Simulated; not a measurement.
```xyz
57
Lattice="8.6926 0.0000 0.0000 -4.3463 7.5280 0.0000 0.0000 0.0000 31.2230" Properties=species:S:1:pos:R:3 pbc="T T T"
Se     1.8627     0.3561     9.0651
Se     1.2395     3.5838     9.0639
Se     0.6228     6.8095     9.0639
Se     4.3463     2.5093     9.0660
Se     3.7233     5.7367     9.0651
Se     7.4528     1.4351     9.0651
Se    -1.8624     4.6626     9.0639
W      0.6240     1.7922    10.7502
W      0.0000     5.0186    10.7494
W      3.7266     0.7121    10.7471
W      3.0997     3.9446    10.7471
W      2.4822     7.1723    10.7502
W      6.2125     2.8713    10.7471
W     -3.1062     6.0914    10.7502
Se     1.8682     0.3498    12.4458
Se     1.2448     3.5806    12.4477
Se     0.6230     6.8157    12.4477
Se     4.3463     2.5093    12.4321
Se     3.7151     5.7352    12.4458
Se     7.4555     1.4430    12.4458
Se    -1.8678     4.6596    12.4477
Al     0.0000     0.0000    15.3461
Al    -1.4557     2.5299    15.3153
Al    -2.9017     5.0391    15.3163
Al     2.9188    -0.0043    15.3153
Al     1.4332     2.4954    15.3163
Al     0.0000     5.0186    15.3439
Al     5.8148    -0.0066    15.3163
Al     4.3463     2.5093    15.2533
Al     2.8832     5.0024    15.3153
Al    -0.0113     1.6754    17.5897
Al    -1.4585     4.1935    17.5791
Al    -2.8897     6.7000    17.5897
Al     2.9024     1.6721    17.5754
Al     1.4439     4.1681    17.5791
Al     0.0146     6.6944    17.5791
Al     5.7933     1.6775    17.5754
Al     4.3431     4.1784    17.5754
Al     2.9010     6.6805    17.5897
Al     1.4488     0.8364    19.8106
Al     0.0000     3.3458    19.8157
Al    -1.4488     5.8551    19.8157
Al     4.3463     0.8364    19.8154
Al     2.8975     3.3458    19.8154
Al     1.4488     5.8551    19.8157
Al     7.2438     0.8364    19.8106
Al     5.7950     3.3458    19.8154
Al     4.3463     5.8551    19.8106
Al     0.0000     0.0000    22.0810
Al    -1.4488     2.5093    22.0854
Al    -2.8975     5.0186    22.0854
Al     2.8975     0.0000    22.0854
Al     1.4488     2.5093    22.0854
Al     0.0000     5.0186    22.0919
Al     5.7950     0.0000    22.0854
Al     4.3463     2.5093    22.0835
Al     2.8975     5.0186    22.0854
```

Level of theory: PBE+D3(BJ) (plane waves to 420 eV, PAW). Scalar-relativistic, without spin–orbit coupling; with elements this heavy it can move edges by tenths of an eV. Its k-point mesh 5×5×1, Fermi–Dirac width 0.05 eV. A dipole correction is on.

**Question.** Name the layers and their stacking, and give its binding and band alignment.

**Answer.** Al-slab (3×3) on WSe2 (√7×√7), twisted by 19.1° (WSe2 trigonal-prismatic (1H); the planes next to the gap being Se below and Al above; layers strained to one cell); the local minimum reached from a spacing of 2.9 Å, and another start can end elsewhere.
```
Item                                                                                                                       Result
---------------------------------------------------------------------------------------------------------------  ----------------
step of the vacuum level across the stack (top less bottom)                                                               0.00 eV
in-plane strain of Al-slab against the same thin slab relaxed alone                                                        +5.1 %
interaction energy of the frozen layers                                                                              -44.0 meV/Å²
interaction energy without the D3 term at this geometry                                                               -3.9 meV/Å²
work functions of the lower and upper faces                                                                      3.93 and 3.93 eV
electron and hole barriers of WSe2, by shifting the isolated sheet's edges rigidly with the potential inside it  0.49 and 1.15 eV
work function of the free Al-slab face                                                                                    3.95 eV
electron barrier by the Schottky–Mott rule, from the layers frozen as in the stack                                        0.54 eV
```
